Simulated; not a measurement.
Consider a (0001) superlattice of 3 layers of InP and 5 of InAs (both in the wurtzite type), in-plane lattice that of InP; the cell holds In8P3As5 (InP and InAs held in this type, which need not be the stable form).

These are PBE (plane waves to 420 eV, PAW) values and carry that method's errors. Scalar-relativistic, without spin–orbit coupling; PBE gaps are too small against experiment. Its k-point mesh 9×9×1, Fermi–Dirac width 0.01 eV.

Task: Predict its period and gap.

Result: The period is 28.65 Å. The in-plane lattice vector is 4.207 Å and the strain of bulk InAs held on this lattice, in plane and along the normal is -3.64 %, then +2.02 %. The PBE gap of the superlattice over the mesh and listed points off it is under 0.05 eV.
